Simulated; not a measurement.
A structure of GaN 3C slid on a glide plane (in a parent form that need not be the stable one) off equilibrium:

```xyz
12
Lattice="3.2163 0.0000 0.0000 -1.6081 2.7854 0.0000 0.0000 0.9285 15.7564" Properties=species:S:1:pos:R:3 pbc="T T T"
Ga     0.0000     0.0000     0.0000
N      0.0000     0.0000     1.9695
Ga     0.0000     1.8569     2.6261
N      0.0000     1.8569     4.5956
Ga     0.0000     3.7138     5.2522
N      0.0000     3.7138     7.2217
Ga     0.0000     0.0000     7.8782
N      0.0000     0.0000     9.8478
Ga     0.0000     1.8569    10.5043
N      0.0000     1.8569    12.4739
Ga     0.0000     3.7138    13.1304
N      0.0000     3.7138    15.0999
```

All values below come from PBE (plane waves to 420 eV, PAW). Spin–orbit coupling is left out. Its k-point mesh 9×9×2, Fermi–Dirac width 0.01 eV.

Q: What forces act on the atoms (eV/Å, in the order given)?

A: 
```csv
atom,Fx,Fy,Fz
Ga1,0.000,0.015,2.664
N2,0.000,-0.062,0.059
Ga3,0.000,0.084,0.000
N4,0.000,-0.015,0.005
Ga5,0.000,0.000,-0.005
N6,0.000,-0.001,0.005
Ga7,0.000,0.000,-0.005
N8,0.000,-0.002,0.006
Ga9,0.000,-0.011,-0.004
N10,0.000,-0.061,0.003
Ga11,0.000,0.020,0.025
N12,0.000,0.033,-2.755
```
